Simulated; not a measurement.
## Effective masses and thermopower of AlP (Imm2)

Given:

```xyz
2
Lattice="0.0236 2.7577 2.7114 2.7577 0.0236 2.7114 2.7813 2.7813 0.0000" Properties=species:S:1:pos:R:3 pbc="T T T"
Al     0.0000     0.0000    -0.0072
P      4.1719     4.1719     4.0742
```

All values below come from PBEsol with spin-orbit coupling, rigid bands (plane waves, PAW). Condition of this run: uniaxial stress along [110] of -2 GPa (compression positive) (the target of the relaxation). Cell: cell and atoms relaxed with PBEsol, then loaded as said.

| Item | Result |
|---|---|
| band gap | 1.33 eV |
| electron conductivity mass (300 K, dilute) | 0.27 (x), 0.27 (y), 0.73 (z) mₑ |
| hole conductivity mass (300 K, dilute) | 0.66 (x), 0.66 (y), 0.63 (z) mₑ |
| effective density of states N_c (300 K) | 6.4e18 cm⁻³ |
| effective density of states N_v (300 K) | 2.7e19 cm⁻³ |
| density-of-states mass, electrons | 0.40 mₑ |
| density-of-states mass, holes | 1.06 mₑ |
| Seebeck coefficient, n-type 1e19 cm⁻³, 300 K | -209 μV/K |
| best n-type power factor at 300 K for τ = 10 fs (best axis; densities from 1e16 to 1e21 cm⁻³ tried, whether or not they can be reached) | 7.4 μW/(cm·K²) at 1e20 cm⁻³ |
| Seebeck coefficient, p-type 1e19 cm⁻³, 300 K | 367 μV/K |
| best p-type power factor at 300 K for τ = 10 fs (best axis; densities from 1e16 to 1e21 cm⁻³ tried, whether or not they can be reached) | 18.9 μW/(cm·K²) at 3e20 cm⁻³ |

Rigid bands; masses and Seebeck coefficients take one relaxation time τ for all states and one kind of carrier; polarons and phonon drag are left out. x, y and z are the Cartesian axes of the cell. Under this stress x and y aren't principal axes: in the plane, electrons are lighter along [110] than along [1-10], and holes are clearly heavier along [110], so the similar x, y and z values don't mean isotropic holes.
